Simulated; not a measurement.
Consider interstitial Cu in beta Ga2O3, charge state +1. Method: PBE, PAW (plane waves to 420 eV).

Settings: 120 host sites, the relaxed PBE lattice, the Γ point alone, smearing 0.01 eV, spin-restricted, no image-charge correction. Static, classical nuclei. The charge state is imposed; whether it is stable for some Fermi level was not computed. Sites that were not tried may lie lower.

Barriers: single points on a 2×2×2 k-point mesh shifted by half a step at the bands' geometries (they differ from the bands' own by up to 0.07 eV, and are uncertain by about as much).

Relaxed starting cell (atoms counted from 1):

```
CELL_PARAMETERS angstrom
     12.45496     0.00000     0.00000
      0.00000     9.25026     0.00000
     -2.78275     0.00000    11.42039
ATOMIC_POSITIONS crystal
  Ga 0.08948 0.99924 0.39837
  Ga 0.07082 0.00516 0.88038
  Ga 0.08956 0.33287 0.39790
  Ga 0.08994 0.33759 0.89698
  Ga 0.08905 0.66570 0.40085
  Ga 0.08794 0.66935 0.89786
  Ga 0.41165 0.16421 0.10222
  Ga 0.41061 0.16777 0.59919
  Ga 0.40966 0.49590 0.10305
  Ga 0.41008 0.50060 0.60217
  Ga 0.42876 0.82835 0.11966
  Ga 0.41016 0.83421 0.60171
  Ga 0.15580 0.17191 0.15931
  Ga 0.15743 0.16687 0.65496
  Ga 0.15755 0.49992 0.15664
  Ga 0.15814 0.49943 0.65784
  Ga 0.15050 0.82839 0.16816
  Ga 0.15753 0.83421 0.65761
  Ga 0.34208 0.99927 0.34246
  Ga 0.34923 0.00518 0.83186
  Ga 0.34147 0.33409 0.34224
  Ga 0.34211 0.33363 0.84337
  Ga 0.34219 0.66664 0.34514
  Ga 0.34380 0.66166 0.84074
  O  0.13901 0.00429 0.04977
  O  0.16478 0.99957 0.55434
  O  0.16323 0.33428 0.05387
  O  0.16373 0.33358 0.55480
  O  0.16024 0.67073 0.05645
  O  0.16404 0.66681 0.55730
  O  0.33559 0.16668 0.44273
  O  0.33950 0.16287 0.94359
  O  0.33589 0.49991 0.44527
  O  0.33643 0.49925 0.94615
  O  0.33485 0.83394 0.44573
  O  0.36058 0.82923 0.95030
  O  0.17235 0.99767 0.28100
  O  0.17151 0.00135 0.78005
  O  0.17360 0.33324 0.28231
  O  0.17479 0.33353 0.78297
  O  0.17310 0.66621 0.28494
  O  0.17628 0.67087 0.78649
  O  0.32326 0.16270 0.21351
  O  0.32657 0.16734 0.71512
  O  0.32483 0.49994 0.21707
  O  0.32601 0.50032 0.71774
  O  0.32812 0.83223 0.22003
  O  0.32725 0.83584 0.71905
  O  0.50218 0.00158 0.13283
  O  0.49542 0.00089 0.62752
  O  0.49646 0.33071 0.12784
  O  0.49535 0.33417 0.62729
  O  0.50169 0.65715 0.13295
  O  0.49506 0.66749 0.62787
  O  0.00459 0.16598 0.37221
  O  0.99792 0.17635 0.86717
  O  0.00429 0.49931 0.37277
  O  0.00320 0.50281 0.87228
  O  0.00420 0.83257 0.37258
  O  0.99740 0.83194 0.86727
  Ga 0.58978 0.16694 0.39628
  Ga 0.59227 0.16871 0.89844
  Ga 0.58905 0.50020 0.39606
  Ga 0.59170 0.49872 0.89797
  Ga 0.59162 0.83364 0.39880
  Ga 0.59045 0.83167 0.89838
  Ga 0.90919 0.00187 0.10169
  Ga 0.90800 0.99988 0.60128
  Ga 0.90789 0.33490 0.10208
  Ga 0.91055 0.33330 0.60401
  Ga 0.90742 0.66486 0.10163
  Ga 0.90983 0.66658 0.60381
  Ga 0.66309 0.00037 0.15810
  Ga 0.65780 0.00120 0.65618
  Ga 0.65962 0.33233 0.15825
  Ga 0.65775 0.33486 0.65509
  Ga 0.66282 0.66305 0.15833
  Ga 0.65751 0.66631 0.65629
  Ga 0.84211 0.16717 0.34377
  Ga 0.83680 0.17047 0.84171
  Ga 0.84188 0.49864 0.34498
  Ga 0.83999 0.50120 0.84181
  Ga 0.84183 0.83229 0.34388
  Ga 0.83652 0.83317 0.84199
  O  0.66592 0.16678 0.05497
  O  0.66195 0.16749 0.55363
  O  0.66565 0.49764 0.05483
  O  0.66156 0.50082 0.55307
  O  0.66261 0.83154 0.05558
  O  0.66353 0.83381 0.55543
  O  0.83613 0.99968 0.44464
  O  0.83702 0.00199 0.94450
  O  0.83806 0.33266 0.44698
  O  0.83394 0.33590 0.94522
  O  0.83767 0.66600 0.44644
  O  0.83375 0.66673 0.94512
  O  0.67519 0.16730 0.28304
  O  0.67286 0.16822 0.78107
  O  0.67510 0.49802 0.28350
  O  0.67274 0.50023 0.78099
  O  0.67461 0.83214 0.28315
  O  0.67254 0.83377 0.78197
  O  0.82710 0.99974 0.21810
  O  0.82502 0.00137 0.71691
  O  0.82687 0.33329 0.21908
  O  0.82453 0.33549 0.71658
  O  0.82678 0.66523 0.21898
  O  0.82445 0.66613 0.71705
  O  0.99444 0.16906 0.12919
  O  0.99578 0.16564 0.62838
  O  0.99558 0.50029 0.12816
  O  0.99682 0.50026 0.63050
  O  0.99149 0.83232 0.12976
  O  0.99547 0.83395 0.62833
  O  0.50415 0.99958 0.37178
  O  0.50818 0.00125 0.87036
  O  0.50278 0.33325 0.36956
  O  0.50410 0.33328 0.87189
  O  0.50384 0.66787 0.37169
  O  0.50514 0.66454 0.87085
  Cu 0.24982 0.91693 0.99996
```
Cell charge +1.

End state 1 differs by these moves (Å; atoms that move under 0.08 Å are left out):

```tsv
atom	element	Δx	Δy	Δz
2	Ga	0.00	-0.09	0.00
7	Ga	0.16	0.07	0.20
11	Ga	-0.16	0.07	-0.20
13	Ga	-0.09	0.00	0.10
17	Ga	0.09	0.00	-0.10
20	Ga	0.00	-0.09	0.00
32	O	0.24	0.08	0.08
36	O	-0.24	0.08	-0.08
43	O	0.04	0.05	0.07
47	O	-0.04	0.05	-0.07
51	O	0.05	0.12	0.06
53	O	-0.05	0.12	-0.06
121	Cu	0.00	1.54	0.00
```

Question: Give the forward and backward barriers to end state 1 at the level PBE, PAW.

Answer: forward 0.24 eV, backward 0.24 eV; at the saddle point atom 121 has neighbours O at 1.85, O at 2.02, O at 2.03 Å. The saddle point's order was not checked, and it lies on a symmetry element of the cell, where a band can be held.
